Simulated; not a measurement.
A structure of HfS2 on PtSe2 (PtSe2 octahedral (1T); HfS2 octahedral (1T); facing S atop Se, which symmetry holds and which is mostly a maximum against sliding; layers strained to one cell) off equilibrium:

```yaml
crystal:
  lattice:
    - [3.70673, 0.00000, 0.00000]
    - [-1.85337, 3.21013, 0.00000]
    - [0.00000, 0.00000, 26.62000]
  atoms:
    - { symbol: Se, position: [0.66667, 0.33333, 0.33809] }
    - { symbol: Pt, position: [0.00000, 0.00000, 0.38730] }
    - { symbol: Se, position: [0.33333, 0.66667, 0.43651] }
    - { symbol: S, position: [0.33333, 0.66667, 0.55297] }
    - { symbol: Hf, position: [0.00000, 0.00000, 0.60744] }
    - { symbol: S, position: [0.66667, 0.33333, 0.66191] }
```

These are PBE+D3(BJ) (plane waves to 420 eV, PAW) values and carry that method's errors. Spin–orbit coupling is left out. Its k-point mesh 9×9×1, Fermi–Dirac width 0.01 eV. A dipole correction is on.

Q: What forces act on the atoms (eV/Å, in the order given)?

A: 
```csv
atom,Fx,Fy,Fz
Se1,0.000,0.000,-0.172
Pt2,0.000,0.000,0.010
Se3,0.000,0.000,-0.138
S4,0.000,0.000,0.685
Hf5,0.000,0.000,0.002
S6,0.000,0.000,-0.387
```
